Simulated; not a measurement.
The slab is beta-cristobalite SiO2(111) with single silanols, 2x2 cell, lowest Si atoms H-capped and held; cell 10.3 x 10.3 Å at 60°; in-plane lattice constant set by hand; about 7 Å thick over the host's atoms, 24 atoms held. All values below come from PBE-D3(BJ) (plane waves to 420 eV, PAW). k mesh 1 x 1 x 1. The slab states were run without spin polarisation. A thicker slab, a larger cell or a denser mesh can move such energies by a tenth of an eV or more. Energies are static: no zero-point or thermal part. Each state was relaxed from one prepared geometry.

One H2O a cell is brought to the surface left by an earlier step (the surface fragment of 3DMAS exchanges a second ligand with a neighbouring O-H group), after HNMe2 has left. Relaxed result near the molecule:

```
atom    x (Å)   y (Å)   z (Å)
------  -----  ------  ------
Si(8)   5.467  -0.230   7.684
O(35)   5.683  -1.730   7.078
O(41)   3.976  -3.762   7.493
O(48)   9.557   0.682   8.910
O(50)   8.079   3.200   8.920
O(52)   7.502  -4.877   9.265
H(53)   6.898  -4.187   9.646
O(54)   5.423  -0.327   9.322
H(55)   6.164   0.234   9.720
Si(a0)  8.769   1.905   9.719
N(a19)  7.462   1.126  10.599
C(a20)  7.901  -0.005  11.439
H(a21)  7.022  -0.556  11.803
H(a22)  8.516  -0.694  10.849
H(a23)  8.482   0.325  12.319
C(a24)  6.594   2.047  11.358
H(a25)  5.712   1.501  11.720
H(a26)  7.108   2.483  12.233
H(a27)  6.249   2.859  10.709
H(a28)  9.781   2.510  10.621
O(c0)   5.634  -3.060  10.155
H(c1)   4.808  -3.427   9.797
H(c2)   5.599  -2.107   9.904
```

### Question
What is the adsorption energy against the free H2O and the slab before, and how much of it is dispersion?

### Answer
-0.71 eV (negative: bound); the D3 term gives -0.18 eV of it. Its closest contacts to the rest of the cell: O(c0)...H(53) 1.77 Å, H(c2)...O(54) 1.88 Å, H(c1)...H(53) 2.23 Å.

Here 3DMAS is SiH(NMe2)3; HNMe2 is dimethylamine. The cristobalite slab is an idealised model of a hydroxylated silica surface, not a relaxed bulk phase.
